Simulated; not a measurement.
Input:

End structure of a 2x1 cell of the 1x1 (101) (indexed on the two-atom tetragonal cell) surface of TiAl (cut with top plane Al + Ti), relaxed from a rattled start:

```xyz
16
Lattice="5.6510 0.0000 0.0000 0.0000 4.9523 0.0000 0.0000 0.0000 26.0000" Properties=species:S:1:pos:R:3 pbc="T T T"
Al     0.0000     3.2727     9.4538
Al     2.8255     3.2727     9.4538
Ti     1.4127     0.8065     9.5916
Ti     4.2382     0.8065     9.5916
Al     0.0000     1.7228    11.8277
Al     2.8255     1.7228    11.8277
Ti     1.4127     4.1996    11.8549
Ti     4.2382     4.1996    11.8549
Al    -0.0001     0.1213    14.1732
Al     2.8252     0.1213    14.1733
Ti     1.4125     2.5962    14.1465
Ti     4.2382     2.5968    14.1465
Al    -0.0003     3.5244    16.5491
Al     2.8252     3.5244    16.5476
Ti     1.4119     1.0384    16.4104
Ti     4.2380     1.0373    16.4099
```

Set-up: 16 atoms, 7.1 Å thick at the start (thin: gaps and levels are the slab's own); mesh 5x6x1; 0.1 eV smearing; dipole correction on; 8 atoms held, the rest relaxed; no symmetry held; no spin, no spin-orbit, no U.

Task: Predict the work function of the top face from PBE.

Result: 4.30 eV
